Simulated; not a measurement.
A bare CoAl wire along [100], square section, 18 atoms a period, stretched and compressed along its axis from its relaxed period of 2.670 Å, atoms relaxed at each length.

Level of theory: PBE (plane waves to 420 eV, PAW). Mesh 1×1×22. No spin polarisation, so a magnetic state wasn't tested. Isolated but for its images some 11 Å away. An idealised model, cut from the bulk lattice. Only distortions within the start's symmetry and period were free. Buckling under compression is shut out by symmetry and the short period. Energies are free energies at a Fermi–Dirac width of 0.05 eV, from the unstrained cell.

```json
[
 {"strain (%)": "-3.0", "energy (meV a period)": "+139", "axial force (nN)": "-5.79"},
 {"strain (%)": "-1.5", "energy (meV a period)": "+33", "axial force (nN)": "-2.74"},
 {"strain (%)": "0.0", "energy (meV a period)": "0", "axial force (nN)": "+0.02"},
 {"strain (%)": "+1.5", "energy (meV a period)": "…", "axial force (nN)": "…"},
 {"strain (%)": "+3.0", "energy (meV a period)": "+122", "axial force (nN)": "+4.60"},
 {"strain (%)": "+6.0", "energy (meV a period)": "…", "axial force (nN)": "…"}
]
```

What belongs in the gaps?


- +1.5, energy (meV a period): +32
- +1.5, axial force (nN): +2.54
- +6.0, energy (meV a period): +434
- +6.0, axial force (nN): +7.63
